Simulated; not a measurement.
# AlN (model structure, started from the GeS type, Fm-3m, No. 225, 8 atoms in the cell): properties by level of theory

```json
[
 {"level (code)": "LDA", "equilibrium lattice constant a (Å)": "4.011", "cohesive energy (eV/atom)": "6.52"},
 {"level (code)": "PBE", "equilibrium lattice constant a (Å)": "4.071", "cohesive energy (eV/atom)": "5.56"},
 {"level (code)": "r²SCAN+rVV10", "equilibrium lattice constant a (Å)": "4.033", "cohesive energy (eV/atom)": "5.80"}
]
```

The program's density-functional and Hartree–Fock values are scalar-relativistic unless marked +SOC, with PAW data made under PBE.

Computed values are for the static lattice.

A model structure was made by putting elements into a prototype or built by hand; it is no filed structure, need not be a known phase, and can be a saddle point held by its symmetry.

The program is an electronic-structure code.
